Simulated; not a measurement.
A computed series for CsGeI3: element substitutions

The reference is CsGeI3 (space group R3m, No. 160).

```cif
data_Cs3Ge3I9
_chemical_formula_sum 'Cs3 Ge3 I9'
_space_group_name_H-M_alt 'R3m :H'
_space_group_IT_number 160
_space_group_name_Hall 'R 3 -2"'
_cell_length_a 8.44665
_cell_length_b 8.44665
_cell_length_c 10.84442
_cell_angle_alpha 90.000
_cell_angle_beta 90.000
_cell_angle_gamma 120.000
loop_
_atom_site_label
_atom_site_type_symbol
_atom_site_symmetry_multiplicity
_atom_site_Wyckoff_symbol
_atom_site_fract_x
_atom_site_fract_y
_atom_site_fract_z
_atom_site_occupancy
Cs1 Cs 3 a 0.00000 0.00000 0.90711 1
Ge1 Ge 3 a 0.00000 0.00000 0.37296 1
I1 I 9 b 0.16357 0.32713 0.24797 1
```
(The calculation used a cell of 5 atoms; values per cell refer to that cell.)

Each row replaces one element on all its sites; cell and atoms are relaxed.

Levels (PAW): r2SCAN (500 eV, no spin-orbit coupling); HSE06 (420 eV, no spin-orbit coupling).

Band gaps by level, all at the geometries relaxed with r2SCAN:

```csv
case,r2SCAN,HSE06
base,1.16 eV,1.44 eV
I → Cl,2.38 eV,2.82 eV
Ge → Si,0.73 eV,1.06 eV
```

Single points use the geometry relaxed with r2SCAN. The hybrid gap comes from the SCF mesh plus the semilocal run's edge points and a few special points and is an upper bound. Spin-orbit coupling, missing from the scalar runs, can matter with I. Stability against distortions was not tested. For CsGeCl3 and CsSiI3 in this form, whether it has been made was not checked. The base started in Cm and relaxed to R3m at this level.
